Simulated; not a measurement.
Consider AgI in the zinc blende structure (space group F-43m, No. 216; a = 6.628 Å). Axes: x, y, z lie along the cube axes.

Method: PBE, without spin-orbit coupling.

Base values:

```
Quantity                             Value
---------------------  -------------------
Band gap                           1.34 eV
Valence-band top at Γ  0.00, 0.00, 0.00 eV
```

Perturbation: a free-standing slab of 2 layers (4 atoms, 2 a layer) is cut normal to [110], with 15 Å of vacuum and the in-plane cell held at bulk.

Question: How does this affect the band gap and valence-band top at Γ?

Answer: The band gap goes up by 0.822 eV to 2.17 eV; the valence-band top at Γ (three highest levels, from the VBM) changes from 0.00, 0.00, 0.00 eV to 0.00, -0.74, -1.08 eV.

Spin-orbit coupling, missing from the scalar runs, can matter with I. Stability against distortions was not tested.
